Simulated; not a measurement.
**(CdS)1/(CdSe)9 wurtzite (10-10) superlattice on CdS**

A (10-10) superlattice of 1 layers of CdS and 9 of CdSe (both in the wurtzite type), in-plane lattice that of CdS; the cell holds Cd20S2Se18.

The numbers are results of PBE (plane waves to 420 eV, PAW), not measurements. Scalar-relativistic, without spin–orbit coupling; PBE gaps are too small against experiment. Its k-point mesh 6×4×1, Fermi–Dirac width 0.01 eV.

| Property | Result |
|---|---|
| period | 39.41 Å |
| in-plane lattice vector | 4.196 Å |
| strain of bulk CdSe held on this lattice, in plane and along the normal | -4.26 and -4.55 %, then +4.75 % |
| PBE gap of the superlattice over the mesh and listed points off it | 0.52 eV |

```xyz
40
Lattice="4.1965 0.0000 0.0000 0.0000 6.8289 0.0000 0.0000 0.0000 39.4144" Properties=species:S:1:pos:R:3 pbc="T T T"
Cd     0.0000     0.0760     0.0859
S      0.0000     2.6321    -0.0557
Cd     2.0982     3.4905     1.1459
S      2.0982     6.0465     1.2874
Cd     2.0982    -0.0600     3.7464
Se     2.0982     2.5928     3.6625
Cd     0.0000     3.3674     5.0761
Se     0.0000     6.0121     5.1806
Cd     0.0000    -0.0474     7.7420
Se     0.0000     2.5939     7.6272
Cd     2.0982     3.3724     9.0406
Se     2.0982     6.0121     9.1668
Cd     2.0982    -0.0440    11.7260
Se     2.0982     2.5966    11.5950
Cd     0.0000     3.3731    13.0113
Se     0.0000     6.0130    13.1479
Cd     0.0000    -0.0418    15.7064
Se     0.0000     2.5983    15.5678
Cd     2.0982     3.3737    16.9855
Se     2.0982     6.0136    17.1264
Cd     2.0982    -0.0408    19.6844
Se     2.0982     2.5991    19.5430
Cd     0.0000     3.3737    20.9618
Se     0.0000     6.0136    21.1033
Cd     0.0000    -0.0407    23.6607
Se     0.0000     2.5991    23.5198
Cd     2.0982     3.3727    24.9398
Se     2.0982     6.0127    25.0784
Cd     2.0982    -0.0413    27.6349
Se     2.0982     2.5986    27.4983
Cd     0.0000     3.3704    28.9202
Se     0.0000     6.0110    29.0512
Cd     0.0000    -0.0421    31.6056
Se     0.0000     2.5977    31.4794
Cd     2.0982     3.3671    32.9042
Se     2.0982     6.0084    33.0190
Cd     2.0982    -0.0471    35.5701
Se     2.0982     2.5977    35.4656
Cd     0.0000     3.3545    36.8998
Se     0.0000     6.0072    36.9838
```
